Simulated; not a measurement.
A set of cells, compared by their Bader charge of Ca.

Cell A: CaC16 (C2/m), 17 atoms in the cell; this is a structure built by hand that this text hasn't matched to a measured one, k-point mesh 8×8×5 on the run's own vectors.
```
CaC16
1.0
   -4.29892     2.48213    -0.00831
   -4.29892    -2.48213    -0.00831
   -1.41803     0.00000     7.77932
C Ca
16 1
Direct
  0.99904   0.99904   0.99667
  0.16475   0.16475   0.99971
  0.90633   0.90633   0.56604
  0.07306   0.07306   0.56278
  0.99894   0.49761   0.99682
  0.16621   0.66478   0.99656
  0.90628   0.40492   0.56603
  0.07351   0.57213   0.56577
  0.49761   0.99894   0.99682
  0.66478   0.16621   0.99656
  0.40492   0.90628   0.56603
  0.57213   0.07351   0.56577
  0.49804   0.49804   0.99983
  0.66479   0.66479   0.99654
  0.40636   0.40636   0.56291
  0.57209   0.57209   0.56593
  0.78567   0.78567   0.28131
```

Cell B: CaC6 (P6/mmm), 7 atoms in the cell; this is a structure built by hand that this text hasn't matched to a measured one, k-point mesh 8×10×10 on the run's own vectors.
```
CaC6
1.0
    4.49700     0.00000     0.00000
    0.00000     3.74907     2.16452
    0.00000    -3.74907     2.16452
C Ca
6 1
Direct
  0.00000   0.00258   0.00258
  0.00000   0.66917   0.00258
  0.00000   0.33576   0.66917
  0.00000   0.00258   0.66917
  0.00000   0.66917   0.33576
  0.00000   0.33576   0.33576
  0.50000   0.66918   0.66918
```

Plane-wave PAW calculations with the program, its default PAW set, cutoff 420 eV, 500 eV for r2SCAN. The structures are at rest with PBE+D3(BJ); other levels are single points on them. HSE06 runs on coarser k-point meshes. Some cells are metallic or hold partly filled levels, where a hybrid on a coarse mesh is less sure. Neutral cells; Fermi-Dirac smearing of at most 0.05 eV in the solids, energies taken to zero width. The lattices are those relaxed with PBE+D3(BJ), so at other levels the solids can be strained, which adds to the spread. Larger cells are relaxed on a coarser mesh till forces fall under 0.03 eV/Å, which some starts already meet. Cells are local rest points, mostly with their start's symmetry. A dispersion term ran beside these levels; it doesn't touch the electrons. Electrons of density maxima off the nuclei are shared among the atoms. Mean over the atoms, with the range where they differ; positive means electrons lost.

Task: Predict the Bader charge of Ca (e) of each cell with HSE06.

Result: 
```tsv
system	HSE06
A	1.45
B	1.37
```

With HSE06 the value of A exceeds that of B by 0.08 e.

Task: And at the other levels?

Result: 
```csv
cell,PBE,r2SCAN
A,1.37,1.42
B,1.30,1.35
```

With PBE the value of A exceeds that of B by 0.07 e. With r2SCAN the value of A exceeds that of B by 0.07 e.
